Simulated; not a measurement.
This concerns the energy of configuration A over configuration B. The value is E(A) − E(B).

Cell A: a stack of composition MnRe8 built on Re (hcp, P6₃/mmc) (0001), with 8 atoms on that crystal's sites, 9 atoms, hexagonal cell of 2.78 Å (6.7 Å²), symmetry P3m1 within 0.02 Å, 17.8 Å thick under 16 Å of vacuum, in-plane vectors held at the crystal's, which may strain the added film; planes from bottom to top: Re × 8 | Mn, its two faces unlike (dipole correction applied); spin state with PBE: net moment 3.7 μB a cell, k-point mesh 19×19×1.
```xyz
9
Lattice="2.7765 0.0000 0.0000 1.3883 2.4046 0.0000 0.0000 0.0000 33.7918" Properties=species:S:1:pos:R:3 pbc="T T T"
Re     0.0000     0.0000     8.0627
Re     2.7765     1.6030    10.1685
Re     0.0000     0.0000    12.4870
Re     2.7765     1.6030    14.6689
Re     0.0000     0.0000    16.9656
Re     2.7765     1.6030    19.1566
Re     0.0000     0.0000    21.4502
Re     2.7765     1.6030    23.6263
Mn     1.3883     0.8015    25.8287
```

Cell B: a stack of composition MnRe8 built on Re (hcp, P6₃/mmc) (0001), with 8 atoms on that crystal's sites, 9 atoms, hexagonal cell of 2.78 Å (6.7 Å²), symmetry P3m1 within 0.02 Å, 17.7 Å thick under 16 Å of vacuum, in-plane vectors held at the crystal's, which may strain the added film; planes from bottom to top: Re × 8 | Mn, its two faces unlike (dipole correction applied); spin state with PBE: net moment 3.7 μB a cell, k-point mesh 19×19×1.
```
MnRe8
1.0
    2.77654     0.00000     0.00000
    1.38827     2.40455     0.00000
    0.00000     0.00000    33.79184
Re Mn
8 1
Cartesian
  0.00000   0.00000   8.06594
  2.77654   1.60303  10.17296
  0.00000   0.00000  12.48836
  2.77654   1.60303  14.67395
  0.00000   0.00000  16.96624
  2.77654   1.60303  19.16457
  0.00000   0.00000  21.45382
  2.77654   1.60303  23.62038
  0.00000   0.00000  25.80831
```

Computed with an electronic-structure code (plane waves, PAW), its PAW set soft_1, cutoff 420 eV. The structures are at rest with PBE, within the held lattices. Neutral cells; Fermi-Dirac smearing of at most 0.10 eV in the solids, energies taken to zero width. A dispersion term (D3(BJ), or D4 for r2SCAN) was computed beside these levels and is taken off wherever the name lacks it. Space groups of crystals are read within 0.01 Å. Nuclei at rest; no vibrational terms. The structures are the rest points that the relaxations reached, not proven lowest. Spin-orbit coupling is left out. Spin states are those reached from the starting moments, not proven ground states. Values are for these cell sizes. Cell A has symmetry P3m1 within 0.02 Å and got no random move, so less symmetric positions, which may lie lower, weren't tried. Cell B has symmetry P3m1 within 0.02 Å and got no random move, so less symmetric positions, which may lie lower, weren't tried.

**Question.** What value does PBE give?

**Answer.** -0.02 eV for A less B, too close to call.

The program is a first-principles code.
